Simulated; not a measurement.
Bader charge (e) of the atoms of the slab's upper half, from the top down, for a constructed model of the (111) surface of fcc Pd, a layer of Au in place of the second plane (bottom of the slab: a bare face, its two planes held).

Calculation: PBE (plane waves to 420 eV, PAW).

Slab: 6 atoms, 11.3 Å thick at the start; k 15x15x1, smearing 0.1 eV, dipole-corrected; 2 atoms held, the rest relaxed; symmetry of the start imposed; no spin, no spin-orbit, no U. It is one candidate, not shown to be the stable structure of the face.

```
atom  depth (Å)  Bader charge (e)
----  ---------  ----------------
Pd6        0.00             -0.01
Au5        2.38             -0.02
Pd4        4.77              0.02
```
